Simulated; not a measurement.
## Response to strain in TlBr

Take TlBr in the CsCl type structure (space group Pm-3m, No. 221) as the base.

```yaml
crystal:
  lattice:
    - [3.83953, 0.00000, 0.00000]
    - [0.00000, 3.83953, 0.00000]
    - [0.00000, 0.00000, 3.83953]
  atoms:
    - { symbol: Tl, position: [0.00000, 0.00000, 0.00000] }
    - { symbol: Br, position: [0.50000, 0.50000, 0.50000] }
```

Cartesian axes are those of the cell as printed.

Strains are applied to the cell and any free atomic positions relax; under biaxial strain the out-of-plane vector relaxes too.

Method: LDA (PAW, no SOC).

Notes on the quantities. in-plane stress: mean in-plane stress (compression positive).

```json
[
 {"case": "base", "volume per atom": "28.30 Å³", "electron mass": "0.12 mₑ along k, 0.19 mₑ across (at X)", "in-plane stress": "–"},
 {"case": "biaxial strain −2.50 %, plane normal [111], relaxed out of plane", "volume per atom": "27.73 Å³", "electron mass": "0.16 mₑ along k, 0.46 mₑ across (at R)", "in-plane stress": "+1.3 GPa"},
 {"case": "biaxial strain −2.08 %, plane normal [111], relaxed out of plane", "volume per atom": "27.79 Å³", "electron mass": "0.15 mₑ along k, 0.47 mₑ across (at R)", "in-plane stress": "+1.1 GPa"},
 {"case": "biaxial strain −1.67 %, plane normal [111], relaxed out of plane", "volume per atom": "27.87 Å³", "electron mass": "0.15 mₑ along k, 0.48 mₑ across (at R)", "in-plane stress": "+0.9 GPa"},
 {"case": "biaxial strain −0.83 %, plane normal [111], relaxed out of plane", "volume per atom": "28.07 Å³", "electron mass": "0.11 mₑ along k, 0.18 mₑ across (at X)", "in-plane stress": "+0.4 GPa"},
 {"case": "biaxial strain −0.42 %, plane normal [111], relaxed out of plane", "volume per atom": "28.18 Å³", "electron mass": "0.11 mₑ along k, 0.18 mₑ across (at X)", "in-plane stress": "+0.2 GPa"},
 {"case": "biaxial strain +0.83 %, plane normal [111], relaxed out of plane", "volume per atom": "___", "electron mass": "0.12 mₑ along k, 0.19 mₑ across (at X)", "in-plane stress": "___"},
 {"case": "biaxial strain +1.25 %, plane normal [111], relaxed out of plane", "volume per atom": "28.70 Å³", "electron mass": "0.12 mₑ along k, 0.19 mₑ across (at X)", "in-plane stress": "-0.6 GPa"},
 {"case": "biaxial strain +1.67 %, plane normal [111], relaxed out of plane", "volume per atom": "28.84 Å³", "electron mass": "0.12 mₑ along k, 0.19 mₑ across (at X)", "in-plane stress": "-0.8 GPa"},
 {"case": "biaxial strain +2.08 %, plane normal [111], relaxed out of plane", "volume per atom": "28.99 Å³", "electron mass": "0.12 mₑ along k, 0.19 mₑ across (at X)", "in-plane stress": "-1.0 GPa"}
]
```

Question: Some entries are withheld; estimate them.

Answer: 
- biaxial strain +0.83 %, plane normal [111], relaxed out of plane, volume per atom: 28.56 Å³
- biaxial strain +0.83 %, plane normal [111], relaxed out of plane, in-plane stress: -0.4 GPa

Spin-orbit coupling, missing from the scalar runs, can matter with Tl. The levels and masses belong to the bands next to the band gap. Masses are band curvatures over ±0.01 Å⁻¹ around the edge. Along k means along the line from Γ to the band edge. Stability against distortions was not tested.
